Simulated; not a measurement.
Consider BeTe in the zinc blende structure (space group F-43m, No. 216).

```xyz
2
Lattice="0.0000 2.8318 2.8318 2.8318 0.0000 2.8318 2.8318 2.8318 0.0000" Properties=species:S:1:pos:R:3 pbc="T T T"
Be     0.0000     0.0000     0.0000
Te     1.4159     1.4159     1.4159
```

Computed with PBE, PAW, 420 eV (no spin-orbit coupling).

Strains are applied to the cell and any free atomic positions relax.

One change was made to it. Results:

| quantity | base | after |
|---|---|---|
| width of the top valence band | 3.12 eV | 3.41 eV |
| electron mass | 1.9 mₑ along k, 0.26 mₑ across (at X) | 1.5 mₑ along k, 0.25 mₑ across (at X) |
| valley order (the lowest conduction-band minima on the path, energy above the VBM, named in the base's zone) | X along ⟨100⟩ 2.03 eV; L along ⟨111⟩ 3.04 eV | X along ⟨100⟩ 1.88 eV; L along ⟨111⟩ 3.21 eV |

**Question.** Name the change that was made.
A. isotropic strain −2.00 %
B. isotropic strain −0.50 %
C. isotropic strain +2.50 %

**Answer.** A, isotropic strain −2.00 %. For comparison, the valley order in the other runs: isotropic strain +2.50 % gives X along ⟨100⟩ 2.19 eV; L along ⟨111⟩ 2.85 eV; Γ 3.19 eV; isotropic strain −0.50 % gives X along ⟨100⟩ 1.99 eV; L along ⟨111⟩ 3.08 eV.

Spin-orbit coupling, missing from the scalar runs, can matter with Te. Effective masses come from finite differences of ±0.01 Å⁻¹. Along k means along the line from Γ to the band edge. Whether these cells are dynamically stable was not tested.
